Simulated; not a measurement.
K2S: energy against strain

K2S (antifluorite, Fm-3m, 34.624 Å³/atom at rest) under an equal strain ε in the (001) plane with the normal axis free, as in a coherent film. PBE in a plane-wave DFT program (PAW, default set), 420 eV, 8×8×8 Γ-centred mesh, Fermi-Dirac smearing 0.05 eV; ions are relaxed within the symmetry of each cell.

Here s stands for strain and y for E less E0.

| strain (%) | E less E0 (meV/atom) |
|---|---|
| -1.50 | 1.92 |
| -1.00 | 0.86 |
| -0.50 | 0.22 |
| 0.00 | 0.00 |
| 0.50 | 0.20 |
| 1.00 | 0.80 |
| 1.50 | 1.80 |
| 3.00 | ? |

The 7 complete rows are fitted with a parabola, y against s. Least squares gives y = 0.003 - 0.0357·s + 0.8257·s². Residuals (row less fit): 0.006, -0.004, -0.007, -0.003, 0.008, 0.007, -0.007; standard error 0.008 (degrees of freedom: 4). Twice the quadratic coefficient over the volume, 2 × 0.8257 meV × 10⁴ × 0.1602 / 34.624 Å³, is twice the biaxial elastic modulus of this plane = 76 ± 0.3 GPa.

What does the fit predict for y at s = 3.00, and how far is the calculated value from it?

y = 0.003 - 0.0357 × 3.0 + 0.8257 × 3.0² = 7.327 meV/atom. The calculation gives 7.13 meV/atom, 0.197 meV/atom below the prediction (2.8 % of the range of y in the table). The row lies outside the fitted rows, so this is an extrapolation. From the scatter of the fitted rows alone, a prediction at this place has a standard error of 0.032 meV/atom, so the miss is 6.2 times that.

One order more, fitted to all 13 runs of the series, follows each within 0.01, so the miss is the next term of a smooth law. Rows are the converged runs of the series near zero and its far end; series whose fitted rows scatter by over a few per cent of the range, as at a crossing or softening among them, aren't shown in this form. Most that stay on the fit to the last digits aren't either.
